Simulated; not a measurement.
Results of PBEsol+SOC (PAW) for GaN (model structure, started from the GeS type, Fm-3m, No. 225, 8 atoms in the cell; like a known high-pressure phase).

Numerical settings: plane-wave cutoff 520 eV, 8×18×18 k mesh (along the axes of the cell as run), Fermi–Dirac smearing 0.05 eV, PAW data made under PBE.

Cell (relaxed with PBEsol):

```cif
data_Ga4N4
_chemical_formula_sum 'Ga4 N4'
_space_group_name_H-M_alt 'P 1'
_space_group_IT_number 1
_cell_length_a 8.43887
_cell_length_b 2.98359
_cell_length_c 2.98359
_cell_angle_alpha 90.000
_cell_angle_beta 90.000
_cell_angle_gamma 90.000
loop_
_space_group_symop_operation_xyz
  'x, y, z'
loop_
_atom_site_label
_atom_site_type_symbol
_atom_site_fract_x
_atom_site_fract_y
_atom_site_fract_z
_atom_site_occupancy
Ga1 Ga 0.12500 0.25000 0.25000 1
Ga2 Ga 0.37500 0.75000 0.75000 1
Ga3 Ga 0.87500 0.75000 0.75000 1
Ga4 Ga 0.62500 0.25000 0.25000 1
N1 N 0.87500 0.25000 0.25000 1
N2 N 0.62500 0.75000 0.75000 1
N3 N 0.12500 0.75000 0.75000 1
N4 N 0.37500 0.25000 0.25000 1
```

Problem. Predict the band gap.

Solution. 
- band gap: 0.55 eV (on the SCF k mesh)

The computed numbers hold no vibrational or temperature effects.

A model structure was made by putting elements into a prototype or built by hand; it is no filed structure, need not be a known phase, and can be a saddle point held by its symmetry.
